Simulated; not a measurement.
Step 3 of the relaxation of B on the Si site + C on the Si site in ordered Si7Ge alloy, charge −1: positions (Å) and forces (eV/Å). Computed with PBE, PAW (plane waves to 420 eV). 2×2×2 shifted k-points, no spin polarisation. The relaxation began from the geometry relaxed at the charge before, with small random moves.

```
64
Lattice="11.0011 0.0000 0.0000 0.0000 11.0011 0.0000 0.0000 0.0000 11.0011" Properties=species:S:1:pos:R:3:forces:R:3 pbc="T T T"
Ge     0.1270     0.1839     0.1887    0.0081    0.2433    0.2359
C      0.1203     2.6622     2.6578   -0.0865   -0.1513   -0.0957
B      1.1735     1.6350     1.6390    0.0777   -0.1400   -0.1127
Si     1.2159     3.8801     3.8769   -0.0033   -0.0447    0.0066
Si     2.5284     0.2220     2.6416   -0.0865    0.0873   -0.0575
Si     2.5186     2.6318     0.2339   -0.0202   -0.0142    0.0216
Si     4.0668     1.3726     4.0677   -0.0001    0.0023    0.0124
Si     4.0628     4.0644     1.3760    0.0016    0.0066   -0.0099
Ge     0.0081     0.0487     5.4329    0.0015    0.0142    0.0114
Si    -0.0028     2.7451     8.2612    0.0149   -0.0099   -0.0030
Si     1.3919     1.3835     6.8930   -0.0027    0.0005   -0.0117
Si     1.4065     4.0593     9.6563    0.0143    0.0086    0.0021
Si     2.7496    -0.0014     8.2719   -0.0033    0.0319   -0.0159
Si     2.6881     2.7335     5.4292    0.0283    0.0069    0.0312
Si     4.0129     1.4131     9.7048    0.0043   -0.0031    0.0156
Si     4.0782     4.0978     6.8620   -0.0168    0.0057    0.0018
Ge     0.0070     5.4297     0.0544   -0.0040    0.0171   -0.0046
Si     0.0007     8.2547     2.7485    0.0078    0.0114    0.0143
Si     1.3937     6.8851     1.3900   -0.0031    0.0096   -0.0167
Si     1.4114     9.6501     4.0669   -0.0115   -0.0124   -0.0070
Si     2.6939     5.4299     2.7415    0.0115    0.0168   -0.0168
Si     2.7476     8.2666     0.0050    0.0242   -0.0032    0.0219
Si     4.0796     6.8621     4.1043    0.0165   -0.0024    0.0083
Si     4.0178     9.7007     1.4178   -0.0004   -0.0146   -0.0197
Ge     0.0130     5.4155     5.4232   -0.0031   -0.0033   -0.0334
Si     0.0035     8.2636     8.2676   -0.0158   -0.0116   -0.0213
Si     1.3912     6.8631     6.8668   -0.0055   -0.0181    0.0070
Si     1.3762     9.6708     9.6745   -0.0322    0.0143    0.0316
Si     2.7447     5.4771     8.2651    0.0010   -0.0064    0.0036
Si     2.7473     8.2607     5.4854   -0.0135    0.0050   -0.0159
Si     4.1065     6.8906     9.6147   -0.0122   -0.0007   -0.0059
Si     4.1077     9.6128     6.8941    0.0118   -0.0054   -0.0018
Ge     5.4796     0.0032     0.0042    0.0034   -0.0084    0.0084
Si     5.4921     2.7483     2.7483    0.0099   -0.0186    0.0142
Si     6.8979     1.3850     1.3912   -0.0038    0.0109   -0.0124
Si     6.9080     4.0967     4.1052   -0.0141    0.0169   -0.0111
Si     8.3305     0.0534     2.7360    0.0246    0.0264   -0.0147
Si     8.3263     2.7342     0.0582    0.0218   -0.0276    0.0096
Si     9.8626     1.5691     3.8727    0.0027   -0.0001   -0.0254
Si     9.8585     3.8722     1.5705    0.0086   -0.0335    0.0015
Ge     5.4892     0.0054     5.4821   -0.0030    0.0112   -0.0068
Si     5.4728     2.7361     8.2766   -0.0047    0.0154    0.0019
Si     6.9186     1.3950     6.8616   -0.0057   -0.0189    0.0057
Si     6.9170     4.0967     9.6425    0.0185    0.0001    0.0122
Si     8.2611     0.0027     8.2579   -0.0039   -0.0082   -0.0011
Si     8.3432     2.7404     5.4167   -0.0063   -0.0048   -0.0163
Si     9.6473     1.3629     9.6446    0.0161   -0.0193    0.0395
Si     9.6148     4.1018     6.8831    0.0145   -0.0004    0.0046
Ge     5.4854     5.4784     0.0071    0.0093   -0.0055    0.0159
Si     5.4780     8.2754     2.7446   -0.0143   -0.0030   -0.0167
Si     6.9176     6.8587     1.3967    0.0020   -0.0151    0.0040
Si     6.9228     9.6424     4.1021    0.0057   -0.0030   -0.0009
Si     8.3409     5.4098     2.7465   -0.0074    0.0184   -0.0060
Si     8.2619     8.2553     0.0041   -0.0186   -0.0117    0.0056
Si     9.6172     6.8773     4.1065   -0.0018    0.0023   -0.0016
Si     9.6490     9.6380     1.3656    0.0281    0.0384   -0.0114
Ge     5.5021     5.4893     5.4933   -0.0020   -0.0007    0.0051
Si     5.4987     8.2477     8.2503   -0.0014   -0.0032    0.0074
Si     6.8905     6.8874     6.8918   -0.0001    0.0002   -0.0104
Si     6.8861     9.6099     9.6129   -0.0047    0.0083   -0.0006
Si     8.2521     5.4884     8.2511   -0.0089    0.0060    0.0070
Si     8.2526     8.2471     5.4922    0.0043   -0.0067    0.0088
Si     9.6092     6.8611     9.6366    0.0184   -0.0126    0.0087
Si     9.6093     9.6332     6.8639    0.0101    0.0065   -0.0003
```

The cell's energy here lies 0.015 eV above the relaxed end, reached after 5 steps.
